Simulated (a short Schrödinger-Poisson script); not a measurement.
Structure: symmetric double-gate stack, ZrO2 on p-type In0.53Ga0.47As, at 77 K.

| layer | material | thickness (nm) | Na (cm⁻³) |
|---|---|---|---|
| 1 | ZrO2 | 10.6 | - |
| 2 | In0.53Ga0.47As | 5 | 2e18 |
| 3 | ZrO2 | 10.6 | - |

The device is made up for the run: typed textbook-type constants, with dimensions and the other settings drawn at random. ZrO2: permittivity 25, conduction-band edge (eV) 1.91, gap (eV) 5.7, electron mass (mₑ) 0.3. In0.53Ga0.47As: permittivity 13.9, conduction-band edge (eV) 0, gap (eV) 0.74, Nv at 300 K (cm⁻³) 7.7e18.

Channel valleys (confinement mass, in-plane density-of-states mass, number): Γ 0.041, 0.041, 1. At the gates, both at one voltage, the conduction-band edge of layer 1 lies 1.99 eV − eVg above the Fermi level of the channel. Gaps are held at their typed values at every temperature. Mesh 0.03 nm at interfaces.

Solved with a short Schrödinger-Poisson script written for these runs: 1D Poisson equation in equilibrium, electrons classical, Boltzmann, parabolic valleys, classical holes, full ionisation, no traps, pinning or gate leakage.

The same stack at other levels of the model or other numerical settings:

| run | sheet density of all electrons at Vg = 0.8 V (cm⁻²) | capacitance of both gates at Vg = 0.8 V (μF/cm²) | rough cost against the base |
|---|---|---|---|
| base | 1.60e13 | 4.08 | about 1 |
| electrons treated as classical, Fermi-Dirac | 5.44e12 | 1.64 | 4 |
| electrons treated as quantum, Hartree | 2.90e12 | 1.51 | 7 |
| electrons treated as quantum, Hartree plus LDA exchange-correlation | 3.10e12 | 1.54 | 10 |
| mesh six times as coarse | 1.57e13 | 4.00 | about 1 |

The classical rows ignore confinement, and Boltzmann statistics overrate the density once the band edge passes the Fermi level.

Above a few 1e12 electrons/cm² a light Γ valley is non-parabolic and upper valleys begin to fill, which the model leaves out.
